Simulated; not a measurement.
## Ta vacancy + Ta vacancy (bcc Ta host)

Computed with PBE, PAW (plane waves to 420 eV). Details: 54-site cell; 4×4×4 shifted k-points; start: the Ta site; Ta 2.87 Å away; no spin–orbit coupling; not converged in cell size; the relaxation kept the symmetry of the starting site; relaxed from one start, so a lower configuration may exist.

Neighbours after relaxation, in Å: of the emptied site: Ta 2.69, Ta 2.69, Ta 2.69, Ta 2.73, Ta 2.73, Ta 2.73, Ta 2.74; of the emptied site: Ta 2.69, Ta 2.69, Ta 2.69, Ta 2.73, Ta 2.73, Ta 2.73, Ta 2.74.

Formation energies E_f are those of the neutral cell. Chemical conditions: host crystal and elements as references (Δμ(Ta) = 0.00 eV; only phases computed here count, gases as isolated molecules at 0 K). Reference phases: Ta: bcc Ta.

The name describes the start; the neighbours show where the atoms ended.

```tsv
charge	moment (μB)	point group	largest move off a lattice site (Å)	E_f, host crystal and elements as references (eV)
0	not spin-polarised	D3d	0.18	5.80
```

Point groups are those of the whole cell at tolerances of 0.03 and 0.1 Å ("near" where only the looser one holds); none is given for unsettled states.

All states together cost about 30 core-minutes (a rough figure).
